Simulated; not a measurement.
For K₂PtCl₆ (model structure, from the K2PtCl6 type, Fm-3m, No. 225), LDA (PAW) gives:

| Item | Value |
|---|---|
| lattice parameter a | 9.430 Å |
| band gap | 1.46 eV |

**Question.** What does r²SCAN+rVV10 (plane waves, PAW) give for the same quantities?

**Answer.** 
- lattice constant a: 9.661 Å (goes up by 2.4 %)
- band gap: 1.95 eV (increases by 0.49 eV)

Changes are worked out from the printed values.

Unless a cell is named, each level is at its own relaxed cell (LDA 23.30, r²SCAN+rVV10 25.05 Å³/atom).

Levels without +SOC leave out spin–orbit coupling, which shifts energies and cells of such heavy elements.

Levels without +SOC have no spin–orbit coupling; where heavier elements are present it shifts gaps, mostly down, and can invert bands. Density-functional gaps are differences of (generalised) Kohn–Sham levels.

The program's density-functional and Hartree–Fock values are scalar-relativistic unless marked +SOC, with PAW data made under PBE.

A model structure was made by putting elements into a prototype or built by hand; it is no filed structure, need not be a known phase, and can be a saddle point held by its symmetry.
